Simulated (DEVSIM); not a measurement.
System: Ru/Ta2O5/n-Si capacitor, at 300 K.

```
layer (left to right)  material  thickness (nm)  Nd (cm⁻³)
---------------------  --------  --------------  ---------
1                         Ta2O5            3.00          -
2                            Si           14000     1.7e15
```

Metal gate on the left, work function 4.7 eV. Fixed charge at the semiconductor interface -4e10 cm⁻² (in units of +e); no interface traps.

The device is made up for the run: typed textbook-type constants, with dimensions and the other settings drawn at random. Values at 300 K.

| parameter | Ta2O5 | Si |
|---|---|---|
| gap (eV) | 4.4 | 1.124 |
| affinity (eV) | 3.3 | 4.05 |
| permittivity | 24 | 11.7 |
| Nc (cm⁻³) | - | 2.86e19 |
| Nv (cm⁻³) | - | 3.1e19 |

DEVSIM, 1D Poisson equation in equilibrium, Boltzmann statistics, complete ionisation; no quantum confinement or tunnelling. Metal contacts follow the ideal Schottky-Mott rule: no Fermi-level pinning, no interface dipoles.

The substrate doping was swept, all else fixed.

```
substrate doping (cm^-3)  minimum of the low-frequency capacitance (μF/cm²)  threshold voltage (band bending 2φF) (V)  flat-band voltage (V)
------------------------  -------------------------------------------------  ----------------------------------------  ---------------------
8.5e13                                                              0.00491                                     -0.14                   0.32
1.7e14                                                              0.00637                                     -0.16                   0.34
3.4e14                                                              0.00845                                     -0.18                   0.36
8.5e14                                                               0.0127                                     -0.20                   0.38
1.7e15                                                               0.0174                                     -0.22                   0.40
3.4e15                                                               0.0241                                     -0.24                   0.42
```

From the first row to the last the minimum of the low-frequency capacitance goes from 0.00491 to 0.0241. From the first row to the last the threshold voltage (band bending 2φF) goes from -0.14 to -0.24.
